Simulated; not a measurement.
Results of PBE (PAW) for cubic perovskite RbZnF3.

Numerical settings: plane-wave cutoff 520 eV, 8×8×8 k mesh, Fermi–Dirac smearing 0.01 eV, scalar-relativistic PAW data made under PBE.

Energies at three volumes about the minimum:

| V (Å³/atom) | E − E_lowest (meV/atom) |
|---|---|
| 14.393 | 1.30 |
| 14.687 | 0.00 |
| 14.981 | 1.19 |

**Question.** Fit a parabola by hand: where is the minimum, what lattice constant follows, and what is the bulk modulus?

**Answer.** Slopes: (0.00 − 1.30)/(14.687 − 14.393) = -4.422 and (1.19 − 0.00)/(14.981 − 14.687) = 4.048 meV/Å³. Curvature E″ = 2 × (4.048 − (-4.422))/(14.981 − 14.393) = 28.810 meV/Å⁶. From the middle of the first interval, the slope vanishes at V0 = 14.5400 − (-4.422)/28.810 = 14.693 Å³/atom. B = V0 E″ = 14.693 × 28.810 meV/Å³ × 0.1602 GPa per meV/Å³ = 67.8 GPa. With 5 atoms in the cube, a = (5 × 14.693)^(1/3) = 4.188 Å. The full Birch–Murnaghan fit to all volumes gives V0 = 14.687 Å³/atom and B0 = 67.9 GPa.

Measured, for comparison: equilibrium volume per atom 14.01 Å³/atom (temperature not stated, no zero-point or thermal correction; as tabulated in Moreira and Dias (2007), arXiv:cond-mat/0703451). Computed less measured: equilibrium volume per atom +4.9 %.

Note: the relaxation could not lower the start's symmetry, so the cell can be a saddle point above a distorted one.

The program is a first-principles code.
